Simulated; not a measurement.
For AlB2-type YGa2, LDA (PAW) gives:

```
Quantity                              Result
------------------------------  ------------
equilibrium lattice constant a       4.119 Å
lattice parameter c                  3.988 Å
cohesive energy                 4.68 eV/atom
```

Q: What does PBE-D3(BJ) (plane waves, PAW) give for the same quantities?

A: 
- lattice constant a: 4.184 Å (goes up by 1.6 %)
- lattice parameter c: 4.021 Å (grows by 0.8 %)
- cohesive energy: 4.17 eV/atom (decreases by 0.51 eV/atom)

Changes are worked out from the printed values.

Unless a cell is named, each level is at its own relaxed cell (LDA 19.53, PBE-D3(BJ) 20.32 Å³/atom).

The program's density-functional and Hartree–Fock values are scalar-relativistic unless marked +SOC, with PAW data made under PBE.
